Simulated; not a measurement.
CH4 on wurtzite AlN(10-10)

Model: wurtzite AlN(10-10), 3x2 cell, 3 double layers, lowest double layer fixed; cell 9.3 x 10.0 Å; about 6 Å thick over the host's atoms, 24 atoms held. These are PBE-D3(BJ) (plane waves to 420 eV, PAW) values and carry that method's errors. k mesh 1 x 1 x 1. The slab states were run without spin polarisation. Slab thickness, cell and mesh are as stated and are not converged limits. Each barrier is the saddle point's height over the relaxed start (climbing-image NEB, finished by a saddle search where needed); no vibrational corrections are included. The saddle order is not shown. The ends were relaxed from one prepared geometry each.

1. CH4 dissociates at its C-H bond, C on Al and H on N (to an N site 1.8 Å from that Al): barrier 0.65 eV forward and 1.71 eV back, reaction energy -1.06 eV. The reagent first adsorbs with -0.38 eV.
2. CH4 dissociates at its C-H bond, C on Al and H on N (to an N site 3.2 Å from that Al): barrier 0.42 eV forward and 1.08 eV back, reaction energy -0.66 eV.

Sign convention: final minus initial. Adsorption energies are against the free molecule and the surface state that the step starts from.

Tried once and not found as planned:
- the adsorbed fragment of CH4 loses a further H to the nearest free site: the geometry prepared as its product fell back to the start.
- the adsorbed fragment of CH4 loses a further H to the second nearest free site: the H moved as planned, but C also bound to a second Al; barrier 1.82 eV, reaction energy 0.39 eV (formed: N(12)-H(a3), Al(13)-C(a0); broken: C(a0)-H(a3)).
- the adsorbed H takes a H ligand off the fragment of CH4 and the pair desorbs: H2 formed as planned, but C also bound to a surface N; barrier 3.95 eV, reaction energy 2.38 eV (formed: N(24)-C(a0), H(a1)-H(a4); broken: N(36)-H(a1), C(a0)-H(a4)).
